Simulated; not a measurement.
An input (HSE06/PAW, no spin-orbit coupling):

Input:
```yaml
crystal:
  lattice:
    - [0, 2.9782124319, 2.9782124319]
    - [2.9782124319, 0, 2.9782124319]
    - [2.9782124319, 2.9782124319, 0]
  atoms:
    - { symbol: Ag, position: [0, 0, 0] }
    - { symbol: I, position: [0.5, 0.5, 0.5] }
basis: { ecutwfc: 420, ecutrho_ratio: 4, xc_grid: 2, fft_grid_basis: typed }
kpoints: { mp_grid: { grid: [6, 6, 6] } }
hamiltonian:
  xc: hse06
  dispersion: none
  pseudopotentials: { kind: paw }
scf: { occupations: { method: fermi_dirac, width: 0.01 } }
output: { eigenvalues: true, eigenstates: { kpoints: [[0.5, 0.5, 0.5], [0.5, 0, 0.5], [0, 0, 0], [0.375, 0.375, 0.75]] } }
```

Task: Which symmetry and how many k-points will the program report, and about how many plane waves at Γ?

Result: Space group Fm-3m (ITA 225) with 48 operations, k-points 16 of 216, and 1037 plane waves at Γ.

Single points use the geometry relaxed with PBEsol. The hybrid gap comes from the SCF mesh plus the semilocal run's edge points and a few special points and is an upper bound. Load acts through the strain it causes; cell and atoms are relaxed under it. No phonon test of stability was made. The cell was made from AgI in the rock salt structure (space group Fm-3m, No. 225; a cell from a computed database, its experimental status unchecked) by this change: pressure 0.7 GPa. This is not the structure that AgI has at room temperature and ambient pressure.
